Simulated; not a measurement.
## A computed series for ZnS: response to strain and stress

Consider ZnS in the wurtzite structure (space group P6_3mc, No. 186; a = 3.8061 Å, c = 6.2447 Å). Axes: x lies along a and z along c of the hexagonal cell.

Atoms relax in every strained cell; under biaxial strain the out-of-plane vector relaxes, under stress the whole cell.

Calculations: r2SCAN, no spin-orbit coupling.

Notes on the quantities. energy relative to the base: free energy F; electron mass: principal values.

| case | pressure | energy relative to the base | band gap | largest internal atomic displacement | electron mass |
|---|---|---|---|---|---|
| base | 0.00 GPa | 0 meV/atom | 2.78 eV | – | 0.18, 0.21, 0.21 mₑ |
| biaxial strain +2.28 %, plane normal [001] | -2.26 GPa | – | 2.63 eV | – | 0.19 mₑ |
| isotropic strain −2.71 % | 7.72 GPa | +35 meV/atom | 3.18 eV | 0.002 Å | 0.19, 0.22, 0.22 mₑ |
| isotropic strain −2.62 % | 7.41 GPa | +32 meV/atom | 3.16 eV | 0.001 Å | 0.19, 0.22, 0.22 mₑ |
| isotropic strain −1.24 % | 3.18 GPa | +6.9 meV/atom | 2.96 eV | 0.001 Å | 0.18, 0.21, 0.21 mₑ |
| tensor shear ε_yz = −0.98 % | 0.00 GPa | +0.7 meV/atom | 2.76 eV | 0.006 Å | 0.18, 0.21, 0.21 mₑ |

Masses are band curvatures over ±0.01 Å⁻¹ around the edge. No symmetry-breaking start was tried, so stability is untested.
